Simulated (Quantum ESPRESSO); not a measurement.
# Converging the k-point mesh at a smearing width of 0.02 eV: TiAl (P4mm, 2 atoms in the cell)

```yaml
crystal:
  lattice:
    - [2.84415, 0.00000, 0.00000]
    - [0.00000, 2.84415, 0.00000]
    - [0.00000, 0.00000, 4.09035]
  atoms:
    - { symbol: Ti, position: [0.00000, 0.00000, 0.01222] }
    - { symbol: Al, position: [0.50000, 0.50000, 0.50000] }
```

Computed with PBE, SSSP 1.1.2 efficiency (PBE) pseudopotentials (plane waves; Quantum ESPRESSO).

Base settings: ecutwfc = 50 Ry; ecutrho = 400 Ry; occupations = smearing; smearing = gaussian; degauss = 0.0073499 Ry; potentials = {Ti: ti_pbe_v1.4.uspp.F.UPF, Al: Al.pbe-n-kjpaw_psl.1.0.0.UPF}; K_POINTS = automatic 7 7 5 0 0 0; conv_thr = 1e-09 Ry; mixing_beta = 0.3.

In this ladder: degauss = 0.00147 Ry.

Only quantities that move along the ladder and can be compared are tabulated.

The count of work is k-points × plane waves × bands × iterations; it is no time. Core times come from one kind of shared machine, to one figure; runs under 30 s give none.

The starting cell has typed, rounded lattice constants, without a prior relaxation at this level. Its lattice was rescaled by up to half a per cent. One atom was moved a little off its site on purpose. Spin polarisation is off.

| K_POINTS | free energy less the last step's (meV/atom) | pressure (GPa) | largest difference of a force vector from the last step's (eV/Å) | count of work / last | core time / last (rough) |
|---|---|---|---|---|---|
| automatic 4 4 3 0 0 0 | 38.82 | -1.87 | 0.010 | 0.011 | – |
| automatic 5 5 4 0 0 0 | 33.29 | -1.88 | 0.001 | 0.017 | – |
| automatic 6 6 4 0 0 0 | -1.89 | -1.94 | 0.014 | 0.024 | – |
| automatic 7 7 5 0 0 0 | 3.96 | -2.01 | 0.041 | 0.026 | – |
| automatic 9 9 6 0 0 0 | 2.02 | -1.96 | 0.007 | 0.057 | – |
| automatic 10 10 7 0 0 0 | 1.00 | -1.94 | 0.002 | 0.086 | – |
| automatic 13 13 9 0 0 0 | 0.91 | -1.97 | 0.005 | 0.13 | – |
| automatic 15 15 11 0 0 0 | -0.30 | -2.02 | 0.004 | 0.19 | 0.2 |
| automatic 19 19 13 0 0 0 | -0.39 | -1.97 | 0.002 | 0.37 | 0.4 |
| automatic 22 22 16 0 0 0 | 0.17 | -1.98 | 0.001 | 0.67 | 0.7 |
| automatic 27 27 19 0 0 0 | 0.00 | -1.98 | 0.000 | 1.0 | 1 |

Coarsest K_POINTS that holds the pressure within 0.1 GPa of the last step, with all finer ones: automatic 5 5 4 0 0 0, at 0.017 of the last step's count of work; the step before is off by 0.11 GPa.

Coarsest K_POINTS that holds the forces within 0.02 eV/Å of the last step, with all finer ones: automatic 9 9 6 0 0 0, at 0.057 of the last step's count of work; the step before is off by 0.041 eV/Å.

Coarsest K_POINTS that holds the free energy within 0.5 meV/atom of the last step, with all finer ones: automatic 15 15 11 0 0 0, at 0.19 of the last step's count of work and about 0.2 of the last step's time; the step before is off by 0.91 meV/atom.
